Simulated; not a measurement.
Base system: CdGeAs2 in the chalcopyrite structure (space group I-42d, No. 122; a = 5.942 Å, c = 11.312 Å). Axes: x, y, z lie along a, b, c of the conventional cell.

Structures relaxed with Kohn–Sham DFT with the PBEsol functional, run with PAW and 420 eV plane waves, without spin-orbit coupling.

Base:

Simulated powder pattern, Cu Kα, λ = 1.54184 Å (kinematic, ideal powder, no thermal factors, no anomalous dispersion; the 10 strongest lines at most, above 2 %, up to 2θ = 90°):

```json
[
 {"2θ (°)": "26.43", "I/Imax (%)": "100", "hkl": "(112)"},
 {"2θ (°)": "43.06", "I/Imax (%)": "25", "hkl": "(220)"},
 {"2θ (°)": "44.22", "I/Imax (%)": "48", "hkl": "(204)"},
 {"2θ (°)": "51.23", "I/Imax (%)": "30", "hkl": "(312)"},
 {"2θ (°)": "53.25", "I/Imax (%)": "14", "hkl": "(116)"},
 {"2θ (°)": "62.53", "I/Imax (%)": "7.8", "hkl": "(400)"},
 {"2θ (°)": "70.80", "I/Imax (%)": "11", "hkl": "(316)"},
 {"2θ (°)": "79.74", "I/Imax (%)": "15", "hkl": "(424)"},
 {"2θ (°)": "82.17", "I/Imax (%)": "7.4", "hkl": "(228)"},
 {"2θ (°)": "84.98", "I/Imax (%)": "6.4", "hkl": "(512)"}
]
```

It is then changed as follows: biaxial strain −0.75 %, plane normal [001], relaxed out of plane (Cartesian); in-plane vectors clamped, the third vector and the atoms free.

After the change:

Simulated powder pattern, Cu Kα, λ = 1.54184 Å (kinematic, ideal powder, no thermal factors, no anomalous dispersion; the 10 strongest lines at most, above 2 %, up to 2θ = 90°):

```tsv
2θ (°)	I/Imax (%)	hkl
26.47	100	(112)
43.40	25	(220)
44.17	48	(204)
51.56	30	(312)
52.90	14	(116)
63.05	7.6	(400)
70.74	11	(316)
80.18	15	(424)
81.80	7.5	(228)
85.70	6.3	(512)
```

The indices refer to the base's conventional cell; one index is shown for lines that coincide.

Stability against distortions was not tested.
